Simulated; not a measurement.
Base system: InHO2 (space group Pmn2_1, No. 31; a = 3.292 Å, b = 4.563 Å, c = 5.294 Å). Axes: x, y, z lie along a, b, c of the conventional cell.

One thing is altered: a pure shear with ε_yz = ε_zy = 0.0104; the atoms relax in the strained cell.

Levels (PAW): PBEsol (420 eV, scalar-relativistic without spin-orbit coupling); PBEsol+SOC (420 eV, spin-orbit coupling included).

The geometry is relaxed with PBEsol.

| Quantity | Result |
|---|---|
| PBEsol band gap | 1.96 eV |
| PBEsol pressure | 0.4 kbar |
| PBEsol electron mass | 0.23 mₑ (at Γ) |

Question: Predict the band gap, pressure, electron mass and valence-band top at Γ from PBEsol+SOC.

Answer: The band gap hardly moves (1.96 eV against 1.95 eV); the pressure stays essentially unchanged (0.4 kbar against 0.0 kbar); the electron mass is still 0.23 mₑ (at Γ); the valence-band top at Γ (three highest Kramers pairs, from the VBM) is 0.00, -0.03, -0.10 eV.

Single points use the geometry relaxed with PBEsol. Differences between runs with and without spin-orbit coupling are approximate. Masses are band curvatures over ±0.01 Å⁻¹ around the edge. No phonon test of stability was made.
